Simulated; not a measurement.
## A computed series for AlN: response to strain

Consider AlN in the wurtzite structure (space group P6_3mc, No. 186; a = 3.114 Å, c = 4.983 Å). Axes: x lies along a and z along c of the hexagonal cell.

Strains are applied to the cell and any free atomic positions relax; under biaxial strain the out-of-plane vector relaxes too.

Calculations: PBEsol, no spin-orbit coupling.

Candidates:
(a) biaxial strain −1.80 %, plane normal [001], relaxed out of plane
(b) biaxial strain −2.40 %, plane normal [001], relaxed out of plane
(c) biaxial strain −3.00 %, plane normal [001], relaxed out of plane
(d) biaxial strain −0.60 %, plane normal [001], relaxed out of plane
(e) biaxial strain −1.20 %, plane normal [001], relaxed out of plane

Notes on the quantities. in-plane stress: mean in-plane stress (compression positive).

### Question
Estimate the in-plane stress of each in GPa, and list them lowest first.

### Answer
(d) biaxial strain −0.60 %, plane normal [001], relaxed out of plane (+2.8 GPa), (e) biaxial strain −1.20 %, plane normal [001], relaxed out of plane (+5.7 GPa), (a) biaxial strain −1.80 %, plane normal [001], relaxed out of plane (+8.7 GPa), (b) biaxial strain −2.40 %, plane normal [001], relaxed out of plane (+11.9 GPa), (c) biaxial strain −3.00 %, plane normal [001], relaxed out of plane (+15.2 GPa)

Whether these cells are dynamically stable was not tested.
